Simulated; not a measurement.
Starting geometry of a relaxation of a model of amorphous Zr20O43Sc2, as a machine-learned potential (CHGNet) left it. It is a model cell: composition and starting density were chosen by hand, and all elements were melted together.

```xyz
65
Lattice="9.4192 0.0000 0.0000 0.0000 9.4192 0.0000 0.0000 0.0000 9.4192" Properties=species:S:1:pos:R:3 pbc="T T T"
Zr     9.1344     3.2798     1.7995
Zr     7.4716     4.7545     4.9210
Zr     2.7132     2.1981     8.3994
Zr     6.6285     9.1894     7.0151
Zr     1.6102     4.3491     6.2534
Zr     3.0112     0.0963     5.6065
Zr     6.4229     2.9367     8.7771
Zr     6.2852     6.0365     1.6418
Zr     0.2613     7.7876     5.6278
Zr     9.3514     6.5771     2.4150
Zr     8.8044     1.7671     5.3444
Zr     9.0747     1.1210     8.6442
Zr     4.3991     1.9883     2.4824
Zr     2.7788     5.0549     0.6540
Zr     6.8680     9.3941     1.4376
Zr     3.5842     8.2520     9.2477
Zr     3.8527     5.6898     4.1371
Zr     6.1473     8.1024     4.2795
Zr     5.3525     5.9565     7.4694
Zr     1.4309     0.4365     2.3201
O      9.2891     3.7736     5.3642
O      2.1851     7.7133     6.0616
O      0.7587     2.1305     7.3035
O      2.9451     2.4911     6.1690
O      2.8894     1.0348     3.6709
O      2.1093     4.1998     8.3040
O      5.7058     0.3597     3.0816
O      8.2313     6.4600     0.5828
O      8.8643     8.6209     7.5708
O      1.1575     1.8666     0.6216
O      8.8264     6.3426     4.3996
O      7.5971     1.7577     7.0716
O      1.9774     5.2292     4.4584
O      5.0893     8.0892     7.8069
O      4.1747     5.7055     2.0372
O      8.3992     3.0214     9.3665
O      5.1445     0.6101     5.7863
O      6.0142     5.9417     3.8548
O      0.9597     8.1042     3.2480
O      4.7499     2.3578     7.9068
O      4.4297     3.4677     3.8522
O      6.8894     0.5788     8.9149
O      7.0028     2.8089     4.6139
O      0.0120     1.8314     3.1645
O      5.5086     7.8846     0.9512
O      0.9231     0.3810     5.3331
O      8.9727     9.3032     1.0243
O      7.7714     9.2024     5.1539
O      4.1376     7.7654     4.4503
O      6.5216     4.2915     6.7781
O      6.0016     4.9231     9.2984
O      1.0156     4.8254     1.7641
O      3.7278     6.2345     8.7085
O      7.4186     7.6972     2.6383
O      6.6629     7.0811     6.1836
O      0.4010     6.0189     7.0216
O      7.8774     4.7186     2.5697
O      4.0929     5.0484     6.1388
O      3.2799     0.2885     1.2655
O      2.7910     0.1709     7.8768
O      3.5322     3.1230     0.9058
O      6.1898     2.1517     1.3319
O      1.7273     7.1631     0.5536
Sc     4.9962     2.8091     5.7735
Sc     0.1454     7.0588     8.6863
```

The numbers are results of PBE, scalar-relativistic without spin-orbit coupling (plane waves to 420 eV, PAW), not measurements. Sampling: the zone centre alone; Fermi-Dirac width 0.02 eV; no spin polarisation. The cell may change its volume and shape.

Bonds are counted up to Zr-Zr 3.41 Å, Zr-O 2.60 Å, Zr-Sc 3.41 Å, O-O 1.58 Å, O-Sc 2.60 Å, Sc-Sc 3.41 Å. Two cations that share two anions don't count as bonded, nor two that share one unless they lie closer than Zr-Zr 3.32 Å, Zr-Sc 3.32 Å, Sc-Sc 3.32 Å.

Q: What does the relaxation do?

A: The energy falls by 25 meV/atom in 15 steps, and the largest force component goes from 0.63 to 0.013 eV/Å. Self-consistency was reached. The volume changes by -0.3 %, to 833.4 Å³ (the energy change holds a step of up to some meV/atom where a fresh plane-wave basis is taken at the new cell). Stress components of up to 0.0 GPa stay. Mean coordination at one set of cut-offs (metal atoms count anions alone where O, N, F or Cl are present): Zr 6.40 to 6.35, O 3.23 to 3.19, Sc 5.50 to 5.00.

Q: Which 6 atoms move most, and how (Å, apart from the cell's own change and a common shift)?

A: 
```csv
atom,dx,dy,dz
O50,0.45,0.14,0.36
O58,0.56,-0.04,-0.15
Zr11,-0.29,-0.06,-0.32
O33,0.15,-0.06,0.39
Zr5,-0.26,-0.22,0.11
O23,0.15,0.08,0.26
```
